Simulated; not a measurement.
Consider Bi₂Se₃ in the Bi2Te3 type structure (space group R-3m, No. 166; a = 4.144 Å, c = 28.448 Å (hexagonal axes)).

The other end (x = 1) is Bi2Te3 (space group R-3m, No. 166): 33.65 Å³/atom, gap 0.26 eV.

All numbers come from PBE-D3(BJ), no SOC.

Base values:

The band gap comes out as 0.16 eV and the valence-band top at Γ is 0.00, -1.25, -1.25 eV. The gap character is direct at Γ and the shortest interatomic distance is 2.863 Å.

One thing is altered: a fraction x = 0.833 of the Se sites is given to Te, ordered in a cell of 10 atoms (starting symmetry Pm) and fully relaxed.

Tabulated Pauling electronegativity and covalent radius: Se 2.55, 1.20 Å; Te 2.10, 1.38 Å.

Starting cell:

```
Bi4Te5Se
1.0
   -2.17774     3.77196     0.00000
   -6.53323    -3.77196     0.00000
    2.17774     1.25732     9.96586
Bi Te Se
4 5 1
Direct
  0.00000   0.40087   0.20262
  0.50000   0.90087   0.20262
  0.00000   0.59913   0.79738
  0.50000   0.09913   0.79738
  0.00000   0.00000   0.00000
  0.50000   0.50000   0.00000
  0.00000   0.21052   0.63157
  0.50000   0.71052   0.63157
  0.00000   0.78948   0.36843
  0.50000   0.28948   0.36843
```

Question: How does this affect the band gap?

Answer: The band gap increases by 0.17 eV, from 0.16 eV to 0.33 eV.

Question: What does the calculation give for the valence-band top at Γ after the change?

Answer: The valence-band top at Γ (three highest levels, from the VBM) changes from 0.00, -1.25, -1.25 eV to 0.00, -0.79, -0.84 eV.

Question: What does the calculation give for the gap character after the change?

Answer: The gap character (in this cell's own zone, which can be folded) remains direct at Γ.

Question: How does this affect the shortest interatomic distance?

Answer: The shortest interatomic distance increases by 0.022 Å (2.863 Å → 2.885 Å).

These are small ordered cells, not random alloys; other orderings at the same x differ. With Bi and Te present, leaving out spin-orbit coupling can change the band edges. Stability against distortions was not tested. The zero or small gap of Bi2Se3 and Bi2Te3 can change with the level of theory. k-point labels follow each cell's own Brillouin zone.
